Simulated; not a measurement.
Zinc-blende ZnO (metastable phase), treated with RPBE (PAW).

Run with plane-wave cutoff 520 eV, 12×12×12 k mesh, Fermi–Dirac smearing 0.01 eV, scalar-relativistic PAW data made under PBE.

The direct gap at Γ against volume; x = 100 ln(V/12.744 Å³). One gap is withheld.

```
V (Å³/atom)      x  gap (eV)
-----------  -----  --------
11.979       -6.19         ?
12.234       -4.08     0.750
12.489       -2.02     0.723
12.744        0.00     0.697
12.999        1.98     0.670
13.254        3.92     0.644
13.509        5.83     0.617
```

Fit a straight line to the rows shown, give the volume deformation potential and predict the withheld gap.

Means of the 6 rows: x̄ = 0.938, ȳ = 0.6835 eV. Σ(x − x̄)(y − ȳ) = -0.9204 and Σ(x − x̄)² = 68.720, so the slope is -0.0134 eV per unit of x, and dE_g/d ln V = -1.3 eV. At x = -6.19: 0.6835 + (-0.0134) × (-6.19 − (0.938)) = 0.779 eV. The run gives 0.776 eV, 0.003 eV below the line.

Measured, for comparison: band gap 3.27 eV (temperature not stated, not corrected to a static lattice, thin film (phase not grown in bulk); the source names no primary; as tabulated in Aras and Kılıç (2014), arXiv:1312.4272). Computed (rounded) less measured: band gap -2.57 eV.

Note: each volume is a single point, with the atoms at the ideal zinc-blende sites.
